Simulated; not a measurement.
The reference is SiC (space group P6_3mc, No. 186; a = 3.0778 Å, c = 10.0773 Å). Axes: x lies along a and z along c of the hexagonal cell.

The values are results of r2SCAN, scalar-relativistic without spin-orbit coupling, earlier PAW set, not measurements.

Strains are applied to the cell and any free atomic positions relax.

One change was made to it. Results:

| quantity | base | after |
|---|---|---|
| band gap | 2.60 eV | 2.55 eV |
| energy relative to the base (free energy F) | 0 meV/atom | +42 meV/atom |
| electron mass (principal values) | 0.28, 0.31, 0.54 mₑ (at M) | 0.28, 0.30, 0.59 mₑ (at M) |

Question: Name the change that was made.
A) uniaxial strain ε_yy = −2.50 %
B) isotropic strain −0.52 %
C) isotropic strain +2.61 %
D) uniaxial strain ε_xx = +3.33 %

Answer: C, isotropic strain +2.61 %. For comparison, the band gap in the other runs: uniaxial strain ε_yy = −2.50 % gives 2.29 eV; isotropic strain −0.52 % gives 2.60 eV; uniaxial strain ε_xx = +3.33 % gives 2.24 eV.

Effective masses come from finite differences of ±0.01 Å⁻¹. Stability against distortions was not tested.
